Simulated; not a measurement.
Adsorption energy and surface dipole of H on the 1x1 (111) surface of fcc Au (the real clean face reconstructs), one in a 2x2 cell, started at the site 'hollow Au-Au-Au over Au at depth 4.8 Å', worked from the runs' numbers; total energies count from the potentials' own zero.

Method: r2SCAN, at the PBE geometry (plane waves to 500 eV, PAW).

Set-up: 17 atoms, 7.2 Å thick at the start under the adsorbate (thin: gaps and levels are the slab's own); mesh 6x6x1; 0.1 eV smearing; dipole correction on; single point; on the structure that PBE left under its start's symmetry; no spin, no spin-orbit, no U, no dispersion correction. At the end it is bonded to 3 Au. In PBE it is, or lies within 0.03 eV of, the lowest of the starts that converged; the order may differ at this level.

| quantity | value |
|---|---|
| slab with the adsorbate | -210628.350 eV |
| clean slab, same cell and mesh | -210612.557 eV |
| reference, ½ H2(g) | -15.945 eV |
| area of the cell | 29.93 Å² |
| change of the step from the bottom to the top vacuum level | -0.086 eV |

Problem. What is the adsorption energy against this reference?

Solution. E(slab + adsorbate) − E(slab) − E(reference) = 0.15 eV, so in this state the adsorbate is less stable than in the reference, at a coverage of 3.34 a nm².
